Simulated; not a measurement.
## Computed paths: interstitial H in rhombohedral LaAlO3, charge state +1

Defect: interstitial H in rhombohedral LaAlO3, charge state +1. All values below come from PBE, PAW (plane waves to 420 eV).

Settings: 120 host sites, the relaxed PBE lattice, the Γ point alone, smearing 0.01 eV, spin-restricted, no image-charge correction. Energies are static. Spin-orbit coupling is left out. The charge state is imposed; whether it is stable for some Fermi level was not computed. Sites that were not tried may lie lower.

Barriers: single points on a 2×2×2 k-point mesh shifted by half a step along c at the bands' geometries.

```
Route                       Start site over the lowest site run (eV)  Hop (Å)  Forward barrier (eV)  Backward barrier (eV)             Neighbours at the start                       Neighbours at the saddle  Saddle order  Forward, on the band's own sampling (eV)
--------------------------  ----------------------------------------  -------  --------------------  ---------------------  ----------------------------------  ---------------------------------------------  ------------  ----------------------------------------
one H atom jumps by itself                                      0.00     1.28                  0.20                   0.20  Al at 1.98; O at 0.99, O at 1.69 Å  Al at 2.01; O at 0.96, O at 2.07, O at 2.13 Å  inconclusive                                      0.19
one H atom jumps by itself                                      0.00     2.41                  0.26                   0.26  Al at 1.98; O at 0.99, O at 1.69 Å             Al at 1.85; O at 1.18, O at 1.28 Å  inconclusive                                      0.27
```

Paths come from CI-NEB runs. The 2.41 Å path is not a plain single hump: on the band's own sampling it runs along a shoulder at 0.18 to 0.20 eV before its top at 0.27 eV, so it may be two hops in a row through a higher site, and its barrier is that of the whole path as far as the images resolve it.   A further band (one H atom jumps by itself, 1.75 Å) gave 0.22 eV forward on its own sampling, 0.22 eV above the lowest site run, but a shoulder points to a second hump between its images, so it is not taken as a result. A further band (one H atom jumps by itself, 1.27 Å) gave 0.27 eV forward on its own sampling, 0.27 eV above the lowest site run, but a shoulder points to a second hump between its images, so it is not taken as a result.
